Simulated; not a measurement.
A structure of tetragonal HfO2 with two Al and one O vacancy, 48 sites off equilibrium:

```yaml
crystal:
  lattice:
    - [7.20873, 7.20873, 0.00000]
    - [-7.20873, 7.20873, 0.00000]
    - [0.00000, 0.00000, 5.26406]
  atoms:
    - { symbol: Al, position: [0.21651, 0.46651, 0.59397] }
    - { symbol: Al, position: [0.53349, 0.78349, 0.59397] }
    - { symbol: Hf, position: [0.25189, 0.99251, 0.49142] }
    - { symbol: Hf, position: [0.49811, 0.25749, 0.49142] }
    - { symbol: Hf, position: [0.74251, 0.50189, 0.49142] }
    - { symbol: Hf, position: [0.00749, 0.74811, 0.49142] }
    - { symbol: Hf, position: [0.75161, 0.00161, 0.48550] }
    - { symbol: Hf, position: [0.99839, 0.24839, 0.48550] }
    - { symbol: Hf, position: [0.99580, 0.50554, 0.01167] }
    - { symbol: Hf, position: [0.24022, 0.75978, 0.98527] }
    - { symbol: Hf, position: [0.99764, 0.00236, 0.99058] }
    - { symbol: Hf, position: [0.25554, 0.24580, 0.01167] }
    - { symbol: Hf, position: [0.50978, 0.49022, 0.98527] }
    - { symbol: Hf, position: [0.75420, 0.74446, 0.01167] }
    - { symbol: Hf, position: [0.49446, 0.00420, 0.01167] }
    - { symbol: Hf, position: [0.75236, 0.24764, 0.99058] }
    - { symbol: O, position: [0.13317, 0.38317, 0.34309] }
    - { symbol: O, position: [0.11356, 0.88644, 0.28917] }
    - { symbol: O, position: [0.37500, 0.12500, 0.30713] }
    - { symbol: O, position: [0.63644, 0.36356, 0.28917] }
    - { symbol: O, position: [0.87500, 0.62500, 0.30713] }
    - { symbol: O, position: [0.61683, 0.86683, 0.34309] }
    - { symbol: O, position: [0.87500, 0.12500, 0.28578] }
    - { symbol: O, position: [0.13159, 0.38159, 0.84627] }
    - { symbol: O, position: [0.37500, 0.62500, 0.96698] }
    - { symbol: O, position: [0.11971, 0.88029, 0.77496] }
    - { symbol: O, position: [0.37500, 0.12500, 0.80097] }
    - { symbol: O, position: [0.63029, 0.36971, 0.77496] }
    - { symbol: O, position: [0.87500, 0.62500, 0.80097] }
    - { symbol: O, position: [0.61841, 0.86841, 0.84627] }
    - { symbol: O, position: [0.87500, 0.12500, 0.78490] }
    - { symbol: O, position: [0.10771, 0.64763, 0.17322] }
    - { symbol: O, position: [0.35237, 0.89229, 0.17322] }
    - { symbol: O, position: [0.12006, 0.13186, 0.18093] }
    - { symbol: O, position: [0.39763, 0.35771, 0.17322] }
    - { symbol: O, position: [0.64229, 0.60237, 0.17322] }
    - { symbol: O, position: [0.86814, 0.87994, 0.18093] }
    - { symbol: O, position: [0.62994, 0.11814, 0.18093] }
    - { symbol: O, position: [0.88186, 0.37006, 0.18093] }
    - { symbol: O, position: [0.14491, 0.62424, 0.66965] }
    - { symbol: O, position: [0.37576, 0.85509, 0.66965] }
    - { symbol: O, position: [0.12845, 0.13019, 0.67856] }
    - { symbol: O, position: [0.37424, 0.39491, 0.66965] }
    - { symbol: O, position: [0.60509, 0.62576, 0.66965] }
    - { symbol: O, position: [0.86981, 0.87155, 0.67856] }
    - { symbol: O, position: [0.62155, 0.11981, 0.67856] }
    - { symbol: O, position: [0.88019, 0.37845, 0.67856] }
```

These are PBE (plane waves to 420 eV, PAW) values and carry that method's errors. No spin–orbit coupling. Its k-point mesh 2×2×4, Fermi–Dirac width 0.01 eV.

Q: What forces act on the atoms (eV/Å, in the order given), and what is the pressure?

A: 
```json
[
 {"atom": "Al1", "Fx": "0.000", "Fy": "-0.114", "Fz": "-0.057"},
 {"atom": "Al2", "Fx": "0.000", "Fy": "0.114", "Fz": "-0.057"},
 {"atom": "Hf3", "Fx": "-0.068", "Fy": "0.070", "Fz": "-0.056"},
 {"atom": "Hf4", "Fx": "0.068", "Fy": "-0.070", "Fz": "-0.056"},
 {"atom": "Hf5", "Fx": "0.068", "Fy": "0.070", "Fz": "-0.056"},
 {"atom": "Hf6", "Fx": "-0.068", "Fy": "-0.070", "Fz": "-0.056"},
 {"atom": "Hf7", "Fx": "0.000", "Fy": "0.033", "Fz": "0.200"},
 {"atom": "Hf8", "Fx": "0.000", "Fy": "-0.033", "Fz": "0.200"},
 {"atom": "Hf9", "Fx": "0.006", "Fy": "0.030", "Fz": "-0.085"},
 {"atom": "Hf10", "Fx": "-0.066", "Fy": "0.000", "Fz": "0.004"},
 {"atom": "Hf11", "Fx": "-0.046", "Fy": "0.000", "Fz": "-0.280"},
 {"atom": "Hf12", "Fx": "-0.006", "Fy": "0.030", "Fz": "-0.085"},
 {"atom": "Hf13", "Fx": "0.066", "Fy": "0.000", "Fz": "0.004"},
 {"atom": "Hf14", "Fx": "-0.006", "Fy": "-0.030", "Fz": "-0.085"},
 {"atom": "Hf15", "Fx": "0.006", "Fy": "-0.030", "Fz": "-0.085"},
 {"atom": "Hf16", "Fx": "0.046", "Fy": "0.000", "Fz": "-0.280"},
 {"atom": "O17", "Fx": "0.000", "Fy": "0.202", "Fz": "-0.047"},
 {"atom": "O18", "Fx": "-0.023", "Fy": "0.000", "Fz": "-0.058"},
 {"atom": "O19", "Fx": "0.000", "Fy": "0.000", "Fz": "0.048"},
 {"atom": "O20", "Fx": "0.023", "Fy": "0.000", "Fz": "-0.058"},
 {"atom": "O21", "Fx": "0.000", "Fy": "0.000", "Fz": "0.048"},
 {"atom": "O22", "Fx": "0.000", "Fy": "-0.202", "Fz": "-0.047"},
 {"atom": "O23", "Fx": "0.000", "Fy": "0.000", "Fz": "-0.132"},
 {"atom": "O24", "Fx": "0.000", "Fy": "-0.072", "Fz": "-0.044"},
 {"atom": "O25", "Fx": "0.000", "Fy": "0.000", "Fz": "0.111"},
 {"atom": "O26", "Fx": "-0.004", "Fy": "0.000", "Fz": "-0.071"},
 {"atom": "O27", "Fx": "0.000", "Fy": "0.000", "Fz": "-0.021"},
 {"atom": "O28", "Fx": "0.004", "Fy": "0.000", "Fz": "-0.071"},
 {"atom": "O29", "Fx": "0.000", "Fy": "0.000", "Fz": "-0.021"},
 {"atom": "O30", "Fx": "0.000", "Fy": "0.072", "Fz": "-0.044"},
 {"atom": "O31", "Fx": "0.000", "Fy": "0.000", "Fz": "-0.027"},
 {"atom": "O32", "Fx": "0.087", "Fy": "0.003", "Fz": "0.082"},
 {"atom": "O33", "Fx": "0.087", "Fy": "-0.003", "Fz": "0.082"},
 {"atom": "O34", "Fx": "-0.018", "Fy": "-0.005", "Fz": "0.130"},
 {"atom": "O35", "Fx": "-0.087", "Fy": "0.003", "Fz": "0.082"},
 {"atom": "O36", "Fx": "-0.087", "Fy": "-0.003", "Fz": "0.082"},
 {"atom": "O37", "Fx": "-0.018", "Fy": "0.005", "Fz": "0.130"},
 {"atom": "O38", "Fx": "0.018", "Fy": "0.005", "Fz": "0.130"},
 {"atom": "O39", "Fx": "0.018", "Fy": "-0.005", "Fz": "0.130"},
 {"atom": "O40", "Fx": "0.147", "Fy": "0.038", "Fz": "-0.045"},
 {"atom": "O41", "Fx": "0.147", "Fy": "-0.038", "Fz": "-0.045"},
 {"atom": "O42", "Fx": "0.020", "Fy": "0.011", "Fz": "0.150"},
 {"atom": "O43", "Fx": "-0.147", "Fy": "0.038", "Fz": "-0.045"},
 {"atom": "O44", "Fx": "-0.147", "Fy": "-0.038", "Fz": "-0.045"},
 {"atom": "O45", "Fx": "0.020", "Fy": "-0.011", "Fz": "0.150"},
 {"atom": "O46", "Fx": "-0.020", "Fy": "-0.011", "Fz": "0.150"},
 {"atom": "O47", "Fx": "-0.020", "Fy": "0.011", "Fz": "0.150"}
]
```

Pressure: 1.69 GPa.
